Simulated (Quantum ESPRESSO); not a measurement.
A self-consistent single point of LiMnN2 (I-42d, 8 atoms in the cell) with Quantum ESPRESSO.

Computed with PBEsol, PseudoDojo standard norm-conserving (PBESOL) pseudopotentials (plane waves; Quantum ESPRESSO 7.5).

The change in words: lattice scaled by 0.98. Reference geometry:
```xyz
8
Lattice="2.2807 -2.2807 4.1961 2.2807 2.2807 4.1961 -2.2807 -2.2807 4.1961" Properties=species:S:1:pos:R:3 pbc="T T T"
Li     0.0000     2.2807     2.0980
Li     0.0000     0.0000     4.1961
Mn    -2.2807     0.0000     2.0980
Mn     0.0000     0.0000     0.0000
N      1.1403     1.4527     5.2451
N     -0.8280     1.1403    -1.0490
N     -3.4210     0.8280     1.0490
N     -1.4527     1.1403     3.1470
```
Moments meant for the start (each program seeds them in its own way; μB, in the order of the atoms Li Li Mn Mn N N N N): 0.0 0.0 4.0 4.0 0.0 0.0 0.0 0.0.

Reference input (self-consistent single point, DFT, PBEsol, plane waves, PseudoDojo standard norm-conserving (PBESOL) pseudopotentials): ecutwfc = 100 Ry; occupations = smearing; smearing = gauss; degauss = 0.0147 Ry; nspin = 2; potentials = {Li: Li.upf, Mn: Mn.upf, N: N.upf}; K_POINTS = automatic 5 5 5 0 0 0; conv_thr = 1e-10 Ry; mixing_beta = 0.5. This run's input differs from it in these lines:

```diff
@@ -10,4 +10,4 @@
   ibrav = 7,
-  celldm(1) = 8.6197589503,
-  celldm(3) = 1.839820405228,
+  celldm(1) = 8.4473630154,
+  celldm(3) = 1.839820659342,
   nat = 8,
```

Log, with long lists cut:

```
     Self-consistent Calculation

     iteration #  1     ecut=   100.00 Ry     beta= 0.50

---- Real-time Memory Report at c_bands before calling an iterative solver
           282 MiB given to the printing process from OS
           258 MiB allocation reported by mallinfo(arena+hblkhd)
------------------

     total energy              =    -545.04358481 Ry
     estimated scf accuracy    <       3.49876561 Ry

     total magnetization       =     4.00 Bohr mag/cell
     absolute magnetization    =     4.70 Bohr mag/cell

     iteration #  2     ecut=   100.00 Ry     beta= 0.50

   [... lines left out ...]
           357 MiB allocation reported by mallinfo(arena+hblkhd)
------------------

     Magnetic moment per site  (integrated on atomic sphere of radius R)
     atom   1 (R=0.192)  charge=  2.1847  magn=  0.0025
     atom   2 (R=0.192)  charge=  2.1847  magn=  0.0025
     atom   3 (R=0.159)  charge= 11.2262  magn=  0.3955
     atom   4 (R=0.159)  charge= 11.2262  magn=  0.3955
     atom   5 (R=0.159)  charge=  3.5626  magn= -0.0019
     atom   6 (R=0.159)  charge=  3.5626  magn= -0.0019
     atom   7 (R=0.159)  charge=  3.5626  magn= -0.0019
     atom   8 (R=0.159)  charge=  3.5626  magn= -0.0019
     End of self-consistent calculation

     the Fermi energy is     8.4626 ev

!    total energy              =    -546.70104080 Ry
     estimated scf accuracy    <          1.1E-11 Ry
     smearing contrib. (-TS)   =      -0.00670065 Ry
     internal energy E=F+TS    =    -546.69434015 Ry

     total magnetization       =     1.00 Bohr mag/cell
     absolute magnetization    =     1.10 Bohr mag/cell

     convergence has been achieved in  19 iterations

     Forces acting on atoms (cartesian axes, Ry/au):

     atom    1 type  1   force =    -0.00000000    0.00000000    0.00000000
     atom    2 type  1   force =     0.00000000    0.00000000    0.00000000
     atom    3 type  2   force =     0.00000000    0.00000000    0.00000000
     atom    4 type  2   force =    -0.00000000    0.00000000    0.00000000
   [... lines left out ...]

     Total force =     0.027899     Total SCF correction =     0.000000

          total   stress  (Ry/bohr**3)                   (kbar)     P=       43.32
   0.00027942   0.00000000   0.00000000           41.10        0.00        0.00
   0.00000000   0.00027942  -0.00000000            0.00       41.10       -0.00
   0.00000000  -0.00000000   0.00032455            0.00       -0.00       47.74

   JOB DONE.
```

The run converged in 19 iterations. Against the reference run the free energy falls by 3.7 meV/atom, the pressure goes from -5.62 to 4.33 GPa, the forces on the N atoms reverse direction at nearly the same size (0.357 to 0.359 eV/Å) and the size of the net moment goes from 0.20 to 0.12 μB/atom.

The starting cell comes from a database of computed structures (which also holds hypothetical and non-ambient phases and stackings), without a prior relaxation at this level. For this run, on top of that: lattice scaled by 0.98. The moments shrank to a small part of their start, a low-spin state that need not be the lowest. With a pressure of about 4 GPa the cell is away from its equilibrium volume at this level.

Cost on one core of a shared machine: roughly 4 min.
